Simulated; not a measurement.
Step 1 of the relaxation of Gd on the Hf site + O vacancy in monoclinic HfO2, charge +1: positions (Å) and forces (eV/Å). Computed with PBE, PAW (plane waves to 420 eV). 2×2×2 shifted k-points, spin-polarised from a moment of 7 μB. The relaxation began from host sites, with small random moves.

```
95
Lattice="10.3230 0.0000 0.0034 0.0000 10.4240 0.0000 -1.8001 0.0000 10.5525" Properties=species:S:1:pos:R:3:forces:R:3 pbc="T T T"
Gd     1.2172     0.2789     1.1136    2.6447   -2.1395    1.3302
Hf     0.7862     2.3912     3.7404    0.2174   -0.3526   -0.4684
Hf     3.4967     2.8829     1.5576   -0.2044   -1.1326   -0.0763
Hf     3.0210     4.9949     4.1822    0.1330    0.2322   -0.0418
O     -0.4085     0.8945     4.4786   -0.1731   -0.0447    0.1968
O     -0.0273     1.7117     1.8412   -1.6417    2.3893    0.5685
O      1.4484     3.8713     5.1525   -0.1820    0.0362    0.2352
O      1.8934     3.9385     2.5169   -0.1206    0.2892   -0.1952
O      2.3176     1.2506     2.7416    0.9957    1.1487    1.7716
O      2.8796     1.3240     0.1245   -0.5813    1.3168   -1.7695
O      4.2211     3.5014     3.4433    0.2043   -0.0287    0.0161
O      4.6811     4.3098     0.8004    0.0034    0.3334   -0.1813
Hf     0.3344     0.2324     6.3757    0.6575   -0.8100   -0.4060
Hf    -0.1416     2.3293     9.0190    3.3297    3.1063   -0.8483
Hf     2.5711     2.8251     6.8098    0.4010    0.1450    0.0392
Hf     2.1237     4.9939     9.4473    0.2473   -0.0495    0.1892
O     -0.9114     1.7432     7.0883    0.8575   -0.9650    1.4692
O      0.5256     3.8675    10.3719   -0.1837   -0.3912    0.1631
O      0.9895     3.9472     7.8009   -0.5237   -0.8554    0.2751
O      1.4492     1.2218     8.0728   -0.7131    0.8034   -0.4117
O      1.9199     1.3456     5.4075   -0.1129    0.0498    0.2947
O      3.3317     3.4911     8.7165   -0.0593    0.0067   -0.0342
O      3.7789     4.3106     6.0816   -0.0690   -0.0700    0.0575
Hf     1.2414     5.4416     1.0967   -0.1187    0.0204    0.3448
Hf     0.7885     7.5961     3.7465    0.3854    0.3222   -0.3160
Hf     3.4841     8.0426     1.5364   -0.6832    0.4260    0.3170
Hf     3.0180    10.1993     4.1824   -0.1702   -0.0359   -0.6646
O     -0.4098     6.1043     4.4817   -0.0679   -0.1433    0.1675
O      0.0395     6.9303     1.8394    0.0409   -0.0940   -0.0872
O      1.4402     9.0891     5.1609   -0.2778    0.0472    0.4306
O      1.9339     9.1613     2.5560    0.0716   -0.9206    0.7094
O      2.3798     6.4766     2.7666   -0.1036   -0.1636   -0.1029
O      2.8213     6.5560     0.1158   -0.1070   -0.2973   -0.1058
O      4.2272     8.7176     3.4455    0.4490   -0.1844    0.0248
O      4.6858     9.5295     0.8066    0.4187   -0.0122    0.0976
Hf     0.3347     5.4267     6.3780    0.2128    0.1718   -0.5425
Hf    -0.1455     7.5475     8.9938    1.3891    1.0387    0.9783
Hf     2.5750     8.0497     6.8197   -0.0323    0.1482    0.0382
Hf     2.1590    10.1847     9.5016   -0.7540   -0.4376   -0.1313
O     -1.3240     6.1089     9.7583   -0.2693   -0.1755   -0.1728
O     -0.8603     6.9253     7.1096   -0.3042    0.1833    0.1509
O      0.5371     9.1040    10.4864    0.5432   -1.2917   -1.6210
O      0.9944     9.1783     7.8484   -0.2915   -0.1956   -0.6240
O      1.4718     6.4802     8.0470   -0.1287   -0.2073   -0.2088
O      1.9300     6.5523     5.3964   -0.1527   -0.0401    0.2262
O      3.3250     8.7058     8.7094    0.4071   -0.1982    0.0494
O      3.7761     9.5387     6.0747    0.2056    0.0116    0.2426
Hf     6.3951     0.2277     1.1093   -0.1015   -0.0548    0.3813
Hf     5.9521     2.3804     3.7470   -0.2212   -0.0423   -0.2032
Hf     8.6256     2.8476     1.5976    0.0425   -0.0527   -0.5281
Hf     8.1959     4.9904     4.1815   -0.2680    0.1987   -0.1061
O      4.7402     0.8858     4.4764    0.3120    0.2239    0.1687
O      5.1909     1.7070     1.8343   -0.1072    0.1880    0.1910
O      6.5988     3.8801     5.1541    0.0634   -0.1635    0.0817
O      7.0567     3.9409     2.5133   -0.3079    0.2205    0.2934
O      7.5251     1.2634     2.7613   -0.0541   -0.0794    0.3777
O      7.9580     1.3506     0.1792    0.8468   -0.2273   -1.1533
O      9.3890     3.5024     3.4492    0.0178    0.1933    0.2788
O      9.8438     4.3123     0.7971    0.0906    0.1623   -0.0945
Hf     5.4955     0.2323     6.3772   -0.5365   -0.3736   -0.6783
Hf     5.0423     2.3757     9.0192   -0.5185    0.6876    0.4060
Hf     7.7319     2.8235     6.8219   -0.9489    1.0685   -1.0318
Hf     7.2916     4.9812     9.4531   -0.6675    0.2234    0.6072
O      3.8497     0.9005     9.7541    0.3034    0.0135    0.0079
O      4.2972     1.7175     7.1237    0.3453   -0.1798    0.0434
O      5.6968     3.8790    10.4291    0.1045   -0.0829   -0.2151
O      6.1499     3.9555     7.7941    0.4465   -0.3515    0.1648
O      6.6917     1.2758     8.0496    0.2870   -0.1242    0.4627
O      7.0798     1.3480     5.3985    0.0361    0.0513    0.3101
O      8.5387     3.4829     8.7483   -0.1648   -0.9006    0.1564
O      8.9315     4.3199     6.0778    0.1198   -0.1567    0.4092
Hf     6.3961     5.4434     1.1057    0.1483   -0.0592    0.0340
Hf     5.9512     7.5973     3.7322   -0.2591    0.0499    0.0682
Hf     8.6453     8.0395     1.5453    0.1717    0.2522   -0.0756
Hf     8.1859    10.1931     4.1846    0.0840    0.0477   -0.4282
O      4.7433     6.1137     4.4825   -0.0198   -0.1337    0.0475
O      5.1958     6.9208     1.8487    0.1121   -0.0804   -0.0766
O      6.6047     9.0811     5.1635    0.0644    0.0601    0.1863
O      7.0562     9.1512     2.5169   -0.0205    0.0638   -0.0401
O      7.5405     6.4728     2.7670    0.0320    0.0124   -0.0911
O      7.9788     6.5488     0.1326    0.1065    0.0351   -0.1567
O      9.3850     8.7045     3.4392    0.0129    0.0603    0.1287
O      9.8524     9.5822     0.8307   -2.7624   -0.9222   -2.0177
Hf     5.4948     5.4407     6.3710   -0.0595    0.0385   -0.1665
Hf     5.0414     7.5877     9.0173   -0.2267   -0.1756    0.0048
Hf     7.7409     8.0397     6.8259   -0.4241   -0.1803   -0.7275
Hf     7.3052    10.2504     9.4277   -3.4311   -2.9541    1.2060
O      3.8399     6.1018     9.7620    0.0151    0.0715   -0.0839
O      4.2971     6.9286     7.1094    0.0308    0.0333    0.1278
O      5.6980     9.0808    10.4238    0.7509    0.6160   -0.5955
O      6.1447     9.1533     7.7974    0.4006    0.5255    0.3708
O      6.6406     6.4733     8.0437    0.1345    0.2011   -0.0078
O      7.0897     6.5492     5.3965    0.0910    0.2249    0.2779
O      8.4820     8.7499     8.7623    0.1149    0.8592   -0.1272
O      8.9398     9.5377     6.0735    0.0253   -0.0774    0.4384
```

The cell's energy here lies 3.82 eV above the relaxed end, reached after 7 steps.
